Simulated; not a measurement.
The parent structure is a 16-atom supercell of BeO in the wurtzite structure (space group P6_3mc, No. 186; a = 2.712 Å, c = 4.405 Å) at its relaxed geometry.

Calculations: DFT with PBE, PAW potentials and a 420 eV plane-wave cutoff, no spin-orbit coupling.

One neutral defect a cell, atoms relaxed at fixed cell.

One change was made to it. Results:

```json
[
 {"quantity": "largest displacement of a host atom from its site in the perfect cell", "base": "–", "after": "0.76 Å"},
 {"quantity": "pressure", "base": "0.0 GPa", "after": "51.5 GPa"}
]
```

Task: Name the change that was made.
A. C on a O site
B. B on a Be site, symmetric start
C. Te on a O site
D. O vacancy

Result: C, Te on a O site. For comparison, the largest displacement of a host atom from its site in the perfect cell in the other runs: O vacancy gives 0.03 Å; B on a Be site, symmetric start gives 0.21 Å; C on a O site gives 0.20 Å.

The magnetic state is the one reached from the starting moments; the real material's order can differ, and small cells can't hold many antiferromagnetic ones. In so small a cell the defect repeats every few ångströms: this is an ordered compound, not a dilute defect. A case with no gap was solved on a k-mesh chosen for an insulator, which is coarse for it. Defects with a symmetric start kept the site's symmetry and may sit on a saddle; the others started slightly shaken. Starting moments died away, wholly or in part, for Te on a O site, O vacancy and B on a Be site; another magnetic solution may exist.
